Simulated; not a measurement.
Bader charge (e) of the atoms of the slab's upper half, from the top down, for a constructed model of the (0001) surface of hcp Zr, a pseudomorphic layer of Ti in the host's stacking (bottom of the slab: a bare face, its two planes held).

The numbers are results of PBE (plane waves to 420 eV, PAW), not measurements.

Slab: 7 atoms, 15.9 Å thick at the start; k 13x13x1, smearing 0.1 eV, dipole-corrected; 2 atoms held, the rest relaxed; symmetry of the start imposed; no spin, no spin-orbit, no U. It is one candidate, not shown to be the stable structure of the face.

```tsv
atom	depth (Å)	Bader charge (e)
Ti7	0.00	-0.03
Zr6	2.23	0.06
Zr5	4.90	-0.04
Zr4	7.47	0.01
```
